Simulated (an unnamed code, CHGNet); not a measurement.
## CsICl2 (R-3m, No. 166, 4 atoms in the primitive rhombohedral cell; a and c are those of the hexagonal cell; start mp-22990): properties by level of theory

```json
[
 {"level (code)": "CHGNet 0.3.0", "lattice parameter a (Å)": "[?]", "lattice parameter c (Å)": "12.338"},
 {"level (code)": "CHGNet-r²SCAN", "lattice parameter a (Å)": "6.381", "lattice parameter c (Å)": "12.271"},
 {"level (code)": "PBEsol (unnamed code)", "lattice parameter a (Å)": "6.219", "lattice parameter c (Å)": "12.322"}
]
```

Q: Fill in the missing entries.

A: 
- CHGNet 0.3.0, lattice parameter a (Å): 6.538

Caveats: the relaxation could not lower the start's symmetry, so the cell can be a saddle point above a distorted one (CHGNet 0.3.0, CHGNet-r²SCAN, PBEsol). The unnamed code's density-functional and Hartree–Fock values are scalar-relativistic unless marked +SOC, with PAW data made under PBE.

Computed values are for the static lattice.

A start named mp-… is a Materials Project structure, which need not be a measured phase.

The unnamed code is a first-principles code.
